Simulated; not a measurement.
Take FeSi (space group P2_13, No. 198; a = 4.4313 Å; ferromagnetic) as the base.

Calculations: r2SCAN, without spin-orbit coupling.

Base values:

| Item | Result |
|---|---|
| Magnetic state | ferromagnetic |
| Density | 6.41 g/cm³ |
| Shortest interatomic distance | 4.266 bohr |
| Largest site moment | 1.20 μB |

Perturbation: every Fe is replaced by Mn; the structure is relaxed again.

Tabulated Pauling electronegativity and covalent radius: Fe 1.83, 1.32 Å; Mn 1.55, 1.39 Å.

Q: Predict the new magnetic state, density, shortest interatomic distance and largest site moment.

A: The magnetic state remains ferromagnetic; the density decreases by 0.58 g/cm³ to 5.83 g/cm³; the shortest interatomic distance increases by 0.116 bohr (4.266 bohr → 4.382 bohr); the largest site moment grows by 0.99 μB to 2.19 μB.

The magnetic state is the one reached from the starting moments; real FeSi is a non-magnetic narrow-gap semiconductor at low temperature, and real MnSi is a weak helical magnet with much smaller moments, so the ferromagnetic solutions given here are more magnetic than the real compounds. Their energies are not compared with those of non-magnetic solutions, so they need not be the r2SCAN ground states. The small cell can't hold long-period magnetic orders. Stability against distortions was not tested.
